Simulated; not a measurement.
## YOF: pressure series

Consider YOF (space group R-3m, No. 166).

```xyz
6
Lattice="1.8871 1.0895 6.2728 -1.8871 1.0895 6.2728 0.0000 -2.1790 6.2728" Properties=species:S:1:pos:R:3 pbc="T T T"
Y      0.0000     0.0000    13.9493
Y      0.0000     0.0000     4.8691
O      0.0000     0.0000    11.6961
O      0.0000     0.0000     7.1223
F      0.0000     0.0000     2.4492
F      0.0000     0.0000    16.3692
```

Cell and atoms are relaxed at each pressure.

All numbers come from PBEsol/PAW, scalar-relativistic without spin-orbit coupling.

```tsv
pressure (GPa)	volume per atom (Å³/atom)
-1	12.988
0	12.897
0.9	?
2.1	12.716
4.5	12.525
9	12.207
15	11.841
30	11.119
```

### Question
Fit the third-order Birch–Murnaghan form P(V) = (3B₀/2)[(V₀/V)^(7/3) − (V₀/V)^(5/3)]·[1 + (3/4)(B₀′ − 4)((V₀/V)^(2/3) − 1)] (squares taken in P) to the rows shown and predict the withheld row.

### Answer
Least squares on the printed values gives V₀ = 12.896 Å³/atom, B₀ = 145 GPa, B₀′ = 4.5; this predicts 12.818 Å³/atom, and the run gives 12.818 Å³/atom, in agreement.

Load acts through the strain it causes; cell and atoms are relaxed under it. No phonon test of stability was made. No other phases were tried under pressure.
